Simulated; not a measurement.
Worked calculations on one periodic cell of amorphous zirconia (Zr₃₆O₇₂): Zr36O72, 108 atoms, volume 1396.2 Å³, made by a melt-quench on the CHGNet potential and relaxed with DFT. O atoms were pushed apart under 1.9 Å during the dynamics, to hinder bonds among them. It is a model cell: composition and starting density were chosen by hand, and all elements were melted together. Cycles of charging were run to anneal it. All values below come from PBE, scalar-relativistic without spin-orbit coupling (plane waves to 420 eV, PAW). Sampling: a 2×2×2 Γ-centred mesh; Fermi-Dirac width 0.02 eV; no spin polarisation. Its volume was relaxed, its shape was held as a cube, and it stands at a mean pressure of 0.1 GPa with stress components up to 0.8 GPa; the relaxation ran on the zone centre alone. Its density went from a set 5.32 to 5.28 g/cm³. The cell is small and was quenched far faster than a real film, so it is one sample of the glass.

Total energies at the same level (extrapolated to zero smearing): the glass cell -191648.576 eV at 0.1 GPa; monoclinic ZrO2, relaxed, -21296.1357 eV for 12 atoms.

### Question
How much energy would crystallisation to that phase release at 0 K?

### Answer
Per atom: -191648.576/108 − (-21296.1357/12) = -1774.5239 − (-1774.6780) = +0.1541 eV. A formula unit has 3 atoms, so this is 3 × 0.1541 = 0.462 eV, or 45 kJ/mol (1 eV = 96.485 kJ/mol). Read it as an upper bound for a slowly cooled glass; no measured value is set beside it.

### Question
Count formal charges (Zr +4, O -2). What does the count lead one to expect at the Fermi level, and what does the calculation give?

### Answer
36 × (+4) + 72 × (-2) = 0. The charges balance, so the anion-derived valence states can be full and a gap can open. On this mesh the highest filled and lowest empty level lie 3.26 eV apart, the PBE gap of this cell, with a localised state at one edge or both.

Four energies for an added electron at PBE on the zone centre alone (charged cells in a uniform background, spin-polarised): neutral at the neutral geometry -191648.510 eV; charged at the neutral geometry -191636.004 eV; charged and relaxed -191636.266 eV; neutral at the charged geometry -191648.080 eV.

### Question
Find the two relaxation energies and their sum, the reorganisation energy.

### Answer
On charging: -191636.004 − (-191636.266) = 0.262 eV. On discharging: -191648.080 − (-191648.510) = 0.430 eV. The sum is 0.692 eV. The carrier's level spreads over 8 of the 108 atoms' worth, so it counts as partly localised, most on one Zr atom with neighbours O 2.01 Å, O 2.12 Å, O 2.13 Å, O 2.17 Å, O 2.18 Å, O 2.26 Å, O 2.67 Å (neutral geometry). The values are uncorrected: the image energy of a point charge in this cell, 2.84 × 14.40 / (2 × 11.2) = 1.8 eV before screening, is screened by electrons alone at the fixed geometry and by ions too after relaxing, and the carrier can be spread before it relaxes, so each term can be off by up to that value times 1/ε∞, some tenths of an eV. PBE's self-interaction favours spread-out carriers, so a hybrid can localise more.

Four energies for a hole at PBE on the zone centre alone (charged cells in a uniform background, spin-polarised): neutral at the neutral geometry -191648.510 eV; charged at the neutral geometry -191657.549 eV; charged and relaxed -191657.831 eV; neutral at the charged geometry -191647.847 eV.

### Question
Find the two relaxation energies and their sum, the reorganisation energy.

### Answer
On charging: -191657.549 − (-191657.831) = 0.282 eV. On discharging: -191647.847 − (-191648.510) = 0.663 eV. The sum is 0.945 eV. The carrier's level spreads over 4 of the 108 atoms' worth, so it counts as localised, most on one O atom with neighbours Zr 1.98 Å, Zr 2.22 Å, Zr 2.28 Å (neutral geometry). The values are uncorrected: the image energy of a point charge in this cell, 2.84 × 14.40 / (2 × 11.2) = 1.8 eV before screening, is screened by electrons alone at the fixed geometry and by ions too after relaxing, and the carrier can be spread before it relaxes, so each term can be off by up to that value times 1/ε∞, some tenths of an eV. PBE's self-interaction favours spread-out carriers, so a hybrid can localise more.
